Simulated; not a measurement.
Defect migration in LiTaO3 (R3c): interstitial Li, charge state +1. Level of theory: PBE, PAW (plane waves to 420 eV).

Settings: 120 host sites, the relaxed PBE lattice, the Γ point alone, smearing 0.01 eV, spin-restricted, no image-charge correction. Energies are static. Spin-orbit coupling is left out. The charge state is imposed; whether it is stable for some Fermi level was not computed. Sites that were not tried may lie lower.

One image of a converged migration path:

```xyz
121
Lattice="10.3826 0.0000 0.0000 -5.1913 8.9916 0.0000 0.0000 0.0000 13.9217" Properties=species:S:1:pos:R:3 pbc="T T T"
Li    -0.0114    -0.0030     3.9332
Li    -2.6043     4.4928     3.9239
Li     5.1899    -0.0049     3.8944
Li     2.5934     4.5076     3.9011
Li     2.5830     1.5034     1.5852
Li    -0.0105     6.0009     1.6251
Li     7.7707     1.5095     1.6087
Li     5.1696     5.9995     1.6178
Ta     2.5747     1.4812     4.6204
Ta    -0.0110     5.9876     4.6462
Ta     7.7880     1.4924     4.6416
Ta     5.1895     5.9899     4.6505
Ta    -0.0088     3.0118     2.3239
Ta    -2.6125     7.4885     2.3341
Ta     5.1805     2.9989     2.3367
Ta     2.5849     7.4992     2.3308
O      1.0121     1.6780     3.2646
O     -1.5869     6.1717     3.2715
O      6.2074     1.6790     3.2745
O      3.6116     6.1822     3.2715
O      3.5276     2.7790     3.2770
O      0.9368     7.2728     3.2742
O      8.7269     2.7716     3.2733
O      6.1239     7.2745     3.2852
O      3.2238     0.0476     3.2681
O      0.6306     4.5470     3.2643
O      8.4209     0.0506     3.2701
O      5.8193     4.5425     3.2771
O     -0.6447     1.5618     0.9347
O     -3.2551     6.0558     0.9586
O      4.5517     1.5393     0.9621
O      1.9490     6.0494     0.9611
O      1.5633     3.1790     0.9438
O     -1.0295     7.6660     0.9599
O      6.7487     3.1853     0.9508
O      4.1622     7.6762     0.9463
O     -0.9635     4.2901     0.9688
O     -3.5509     8.7712     0.9549
O      4.2363     4.2787     0.9632
O      1.6526     8.7716     0.9444
Li     2.5815     1.4587     8.5776
Li    -0.0764     5.9314     8.5628
Li     7.7529     1.4998     8.5163
Li     5.1740     6.0269     8.5712
Li    -0.0228     2.9769     6.2599
Li    -2.6069     7.4811     6.2307
Li     5.1937     3.0030     6.2000
Li     2.5892     7.4632     6.1397
Ta     0.0273     3.0129     9.2948
Ta    -2.5733     7.4684     9.2669
Ta     5.2000     2.9982     9.2606
Ta     2.4595     7.3390     9.1916
Ta    -0.0060    -0.0096     6.9722
Ta    -2.5949     4.4739     6.9594
Ta     5.1628     0.0226     6.9211
Ta     2.5836     4.4397     6.9278
O     -1.5736     3.1716     7.9159
O     -4.1591     7.6732     7.9123
O      3.6139     3.1536     7.9074
O      0.9866     7.6355     7.8891
O      0.9388     4.2633     7.9085
O     -1.6487     8.7621     7.8904
O      6.1310     4.2689     7.9127
O      3.5722     8.7638     7.9885
O      0.6260     1.5321     7.9308
O     -1.9613     6.0289     7.9038
O      5.8326     1.5257     7.9021
O      3.2209     6.0115     7.8731
O      1.9423     3.0260     5.5889
O     -0.6434     7.5365     5.5773
O      7.1496     3.0353     5.5943
O      4.5458     7.5303     5.6047
O      1.5697     0.1742     5.5864
O     -1.0257     4.6648     5.5894
O      6.7711     0.1640     5.5856
O      4.1619     4.6590     5.5818
O      4.2447     1.2742     5.5815
O      1.6451     5.7551     5.5824
O      9.4326     1.2655     5.6025
O      6.8371     5.7648     5.5951
Li     0.0234     2.9844    13.1945
Li    -2.6136     7.5061    13.2239
Li     5.1905     3.0338    13.2641
Li     2.5838     7.5259    13.2017
Li     0.5620    -0.1107    11.2645
Li    -2.6072     4.5279    10.8827
Li     5.2230    -0.0471    10.8863
Li     2.5848     4.4821    10.9107
Ta    -0.0174     0.0109    13.9493
Ta    -2.6149     4.5150    13.9461
Ta     5.1741    -0.0087    13.9442
Ta     2.5835     4.5156    13.9445
Ta     2.6843     1.5417    11.6063
Ta    -0.0283     5.9825    11.6338
Ta     7.7448     1.5607    11.6454
Ta     5.1536     5.9754    11.5936
O      3.6372     0.1752    12.5562
O      1.0087     4.6666    12.5650
O      8.8260     0.2123    12.5191
O      6.2011     4.6800    12.5481
O      1.0121     1.2402    12.5426
O     -1.6775     5.7856    12.5647
O      6.1179     1.2936    12.5650
O      3.5159     5.7819    12.5562
O      3.2639     3.0715    12.5636
O      0.6301     7.5378    12.5413
O      8.4222     3.0672    12.5729
O      5.8100     7.5267    12.5481
O      2.0522     0.0605    10.2107
O     -0.6519     4.5327    10.2427
O      7.2689    -0.0223    10.2258
O      4.5593     4.5096    10.2401
O      4.2189     1.6651    10.2397
O      1.5393     6.0785    10.2291
O      9.3866     1.7276    10.2761
O      6.7640     6.1966    10.2362
O      1.6792     2.7806    10.2399
O     -0.9163     7.2442    10.2134
O      6.8581     2.7553    10.2187
O      4.2089     7.1815    10.1732
Li    -1.1731    -0.0102    10.0786
```
Cell charge +1.

Which atoms (counted from 1) feel the largest forces?


```csv
atom,element,Fx,Fy,Fz (eV/Å)
121,Li,0.14,0.16,-0.51
85,Li,-0.05,-0.04,0.09
115,O,0.01,0.09,0.00
```
